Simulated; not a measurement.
**How far PBE and r2SCAN part for HfO2, 6 layers**

Base system: HfO2 in the fluorite structure (space group Fm-3m, No. 225; a = 5.0981 Å). Axes: x, y, z lie along the cube axes.

(Cell as relaxed with PBE.)

Levels (PAW, earlier PAW set): PBE (420 eV, no SOC); r2SCAN (500 eV, no SOC).

Each level relaxes its own structure.

| base | PBE | r2SCAN |
|---|---|---|
| volume per atom | 11.04 Å³ | 10.79 Å³ |
| lattice parameter a | 5.098 Å | 5.059 Å |
| band gap | 3.75 eV | 4.30 eV |

Modification: a free-standing slab of 6 layers (18 atoms, 3 a layer) is cut normal to [111], with 15 Å of vacuum and the in-plane cell held at bulk.

```tsv
quantity	PBE	r2SCAN
band gap	3.89 eV	4.45 eV
excess energy per area of both faces (slab less bulk energy over the cell's area: twice a surface energy)	1.74 J/m²	2.19 J/m²
shortest interatomic distance	2.147 Å	2.133 Å
shift of the gap caused by the change	+0.15 eV	+0.15 eV
```

PBE's band gap lies 0.56 eV below r2SCAN's; PBE's excess energy per area of both faces lies 0.45 J/m² below r2SCAN's; PBE's shortest interatomic distance lies 0.014 Å above r2SCAN's (0.7 %); the two agree on the shift of the gap caused by the change. Neither level is exact; r2SCAN is the comparison here, not a measurement.

Slab and bulk use different k-meshes, which limits the precision of the excess energy. Spin-orbit coupling, missing from the scalar runs, can matter with Hf. No phonon test of stability was made. This is not the structure that HfO2 has at room temperature and ambient pressure.
